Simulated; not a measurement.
Defect migration in monoclinic ZrO2: Al-vacancy pair (Al on one host Zr site, one O site vacant), charge state +1. The step: one O atom jumps into the vacancy from a nearby O site (Al-vacancy distance between ideal sites 2.06 → 4.59 Å) (strongly reconstructed ends); the atom moves 1.96 Å along (0.12, 0.26, -0.21) of the unit cell; the moving atom starts with neighbours O at 2.61, O at 2.69; Zr at 2.09, Zr at 2.12, Zr at 2.17 Å and ends with Zr at 1.93, Zr at 1.99 Å. A PBE band (plane-wave PAW, the Γ point alone, 96 host sites, 27 SCF runs with any check of the saddle's order, static, no finite-size correction) gives a forward barrier of 0.78 eV. The saddle point's order was not checked. The charge state is imposed; whether it is stable for some Fermi level was not computed. Forms of the defect that were not tried may lie lower.

Single points at the band's start and saddle point can refine it. Rough cost of one point, in units of the band's mean SCF on the same machine:

```csv
Level,Cost of one point
"PBE, a 2×2×2 k-point mesh shifted by half a step",about 7
"r2SCAN at 500 eV, the Γ point alone",about 2
```

Question: Which of these move the barrier by more than 0.1 eV, and how far does each move it?

Answer: Not one does. PBE, a 2×2×2 k-point mesh shifted by half a step: 0.00 eV; r2SCAN at 500 eV, the Γ point alone: +0.02 eV. Each functional is compared with PBE at the same k-points.

The program is a quantum-chemistry and plane-wave code.
